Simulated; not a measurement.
Base system: PbF₂ in the fluorite structure (space group Fm-3m, No. 225; a = 5.9212 Å).

Level of theory: r2SCAN (plane waves to 500 eV, PAW, spin-orbit coupling left out).

For the base:

| Property | Value |
|---|---|
| Valley order | X along ⟨100⟩ 4.93 eV; L along ⟨111⟩ 5.37 eV; a point along ⟨110⟩, about 0.6 Å⁻¹ from Γ 5.77 eV |
| Volume per atom | 17.30 Å³ |

It is then changed as follows: cell and atoms relaxed at a pressure of 4.2 GPa.

### Question
What does the calculation give for the valley order after the change?

### Answer
The valley order (the lowest conduction-band minima on the path, energy above the VBM, named in the base's zone) becomes a point along ⟨100⟩, about 1.0 Å⁻¹ from Γ 4.90 eV; L along ⟨111⟩ 5.33 eV; a point along ⟨110⟩, about 0.6 Å⁻¹ from Γ 5.74 eV (base: X along ⟨100⟩ 4.93 eV; L along ⟨111⟩ 5.37 eV; a point along ⟨110⟩, about 0.6 Å⁻¹ from Γ 5.77 eV).

### Question
How does this affect the mean gap deformation potential ΔEg/Δln V?

### Answer
The mean gap deformation potential ΔEg/Δln V amounts to +0.5 eV.

### Question
What happens to the volume per atom?

### Answer
The volume per atom shrinks by 0.82 Å³, from 17.30 Å³ to 16.48 Å³.

With Pb present, leaving out spin-orbit coupling can change the band edges. Load acts through the strain it causes; cell and atoms are relaxed under it. Whether these cells are dynamically stable was not tested.

The program is a code for electronic structure.
